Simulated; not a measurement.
Consider the following.

End structure of a slab of composition AlN (4 atoms a cell, 3.9 Å from the lowest to the highest atom), a constructed model, named by its composition alone, at the in-plane lattice given:

```yaml
crystal:
  lattice:
    - [3.13000, 0.00000, 0.00000]
    - [-1.56500, 2.71066, 0.00000]
    - [0.00000, 0.00000, 20.50000]
  atoms:
    - { symbol: Al, position: [0.33333, 0.66667, 0.37588] }
    - { symbol: N, position: [0.66667, 0.33333, 0.37555] }
    - { symbol: Al, position: [0.33333, 0.66667, 0.56558] }
    - { symbol: N, position: [0.66667, 0.33333, 0.56592] }
```

Slab: 4 atoms; k 9x9x1, smearing 0.025 eV, dipole-corrected; all atoms relaxed; start symmetry kept, larger cells not searched; no spin, no spin-orbit, no U.

Problem. Give the gap of the slab on its k-mesh at the level PBE with D3(BJ) dispersion.

Solution. 2.29 eV

Problem. Predict the highest filled level below the top vacuum level from PBE with D3(BJ) dispersion.

Solution. 5.18 eV
